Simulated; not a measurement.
Data:

```
CELL_PARAMETERS angstrom
      2.72408     0.00000     0.00000
      0.00000     3.85244     0.00000
      1.36204     1.92622     1.44783
ATOMIC_POSITIONS crystal
  Pt 0.00000 0.00000 0.00000
```

No spin polarisation.

Level of theory: plane-wave PAW DFT at the r2SCAN level (unnamed code 500 eV), spin-orbit coupling left out, earlier PAW set. k-mesh 29×29×29 (Γ-centred); smearing 0.1 eV (Fermi–Dirac).

Question: Predict the pressure, space group and band gap.

Answer: The pressure (mean of the normal stresses, compression positive) is 2.8 GPa. The space group comes out as Immm (No. 71) and the band gap is zero.

The cells carry an imposed strain or load. No phonon test of stability was made. All final runs are without spin polarisation. The cell was made from Pt in the fcc (Cu type) structure (space group Fm-3m, No. 225) by this change: biaxial strain −2.26 %, plane normal [110], relaxed out of plane.
